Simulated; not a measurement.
Start from Yb in the fcc (Cu type) structure (space group Fm-3m, No. 225; a = 5.067 Å; relaxed with 0.1 eV smearing). Axes: x, y, z lie along the cube axes.

Level of theory: PBEsol/PAW, no spin-orbit coupling, earlier PAW set.

Base values:

```
Quantity                        Result
-----------------------------  -------
Shortest interatomic distance  3.583 Å
```

It is then changed as follows: biaxial strain −2.00 %, plane normal [001], relaxed out of plane (Cartesian); in-plane vectors clamped, the third vector and the atoms free.

**Question.** Estimate the effect on the ratio −ε⊥/ε∥, shortest interatomic distance and in-plane stress.

**Answer.** The ratio −ε⊥/ε∥ comes out as 1.30; the shortest interatomic distance decreases by 0.0717 Å to 3.512 Å; the mean in-plane stress (compression positive) is +0.5 GPa.

The state of the 4f shell was not checked for lower solutions. Whether these cells are dynamically stable was not tested. Starting moments died away, wholly or in part, for the base; another magnetic solution may exist. All final runs are without spin polarisation.
